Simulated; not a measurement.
WS2 under a change: 1 layer

The reference is WS$_{2}$ in the 2H-MoS2 type structure (space group P6_3/mmc, No. 194; a = 3.115 Å, c = 11.773 Å; layered, stacked along the Cartesian z axis).

Modification: a free-standing slab of 1 layer (3 atoms, 3 a layer) is cut normal to the stacking axis, with 15 Å of vacuum and the in-plane cell relaxed.

Method: PBEsol-D3(BJ) (plane waves to 420 eV, PAW, without spin-orbit coupling). Settings: 12×12×1 k-points, 0.05 eV Fermi–Dirac smearing, for the changed cell.

The layer's space group (with vacuum) comes out as P-6m2 (No. 187) and the shortest interatomic distance increases by 0.004 Å to 2.393 Å. The band gap grows by 1.34 eV (0.65 eV → 1.99 eV) and the gap character is indirect, K → K–Γ (50 % along). The smallest direct gap increases by 0.12 eV (1.92 eV → 2.04 eV) and the hole mass (in plane) amounts to 0.41 mₑ (at K). The excess energy per area of both faces (slab less bulk energy over the cell's area: twice a surface energy) amounts to 0.89 J/m² and the thickness between the outermost nuclei is 3.14 Å. The in-plane lattice parameter a rises by 0.009 Å (3.115 Å → 3.124 Å).

Cost of the whole job for the changed cell (relaxation, final SCF and bands): about 70 core-seconds (a rough figure).

The excess energy carries the mismatch between the slab's and the bulk's meshes. Spin-orbit coupling, missing from the scalar runs, can matter with W. Masses are band curvatures over ±0.01 Å⁻¹ around the edge. No phonon test of stability was made. Labels are those of the standard path for the cell's own space group.

The program is a code for electronic structure.
